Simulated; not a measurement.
## TiGeO3: element substitutions

Base system: TiGeO3 (space group R-3, No. 148; a = 4.977 Å, c = 19.748 Å (hexagonal axes); a cell from a computed database, its experimental status unchecked; layered, stacked along the Cartesian z axis).

Each row replaces one element on all its sites; cell and atoms are relaxed.

All numbers come from PBEsol (plane waves to 420 eV, PAW, scalar-relativistic without spin-orbit coupling).

```csv
case,c/a ratio,band gap,lattice parameter a
base,3.968,1.13 eV,4.977 Å
Ge → As,3.959,zero,4.912 Å
O → N,2.748,zero,5.032 Å
Ti → Si,4.275,2.88 eV,4.639 Å
```

No phonon test of stability was made. As relaxed here, TiAsO3, TiGeN3 and SiGeO3 are hypothetical phases, not in the database extracts checked. No Hubbard U is applied, and correlation can decide whether such a compound is a metal. All final runs are without spin polarisation. TiGeN3 changed shape or symmetry markedly on relaxing and may have left the parent's structure type. No dispersion term is included in the PBEsol runs.

The program is a quantum-chemistry and plane-wave code.
